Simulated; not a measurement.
Consider the following.

```yaml
crystal:
  lattice:
    - [3.28427, 0.00000, 0.00000]
    - [-1.64214, 2.84426, 0.00000]
    - [0.00000, 0.00000, 4.10671]
  atoms:
    - { symbol: Al, position: [0.33333, 0.66667, 0.25000] }
    - { symbol: Al, position: [0.66667, 0.33333, 0.75000] }
    - { symbol: N, position: [0.33333, 0.66667, 0.75000] }
    - { symbol: N, position: [0.66667, 0.33333, 0.25000] }
```

No spin polarisation.

Level of theory: PBEsol-D3(BJ) (plane waves to 420 eV, PAW, no spin-orbit coupling). k-mesh 12×12×8 (Γ-centred); smearing 0.05 eV (Fermi–Dirac).

What electron mass (principal values) does the calculation give?

0.31, 0.31, 0.35 mₑ.

What band gap does the calculation give?

3.47 eV.

Predict the width of the top valence band.

2.81 eV.

Masses are band curvatures over ±0.01 Å⁻¹ around the edge. Gaps are Kohn–Sham eigenvalue differences; semilocal functionals usually give less than the measured gap. The cell is a hypothetical form of AlN, made by putting Al for B in hexagonal BN and relaxing (P6₃/mmc, each atom with five neighbours). It is not the wurtzite phase that AlN normally takes, and its stability was not tested.

The program is an electronic-structure code.
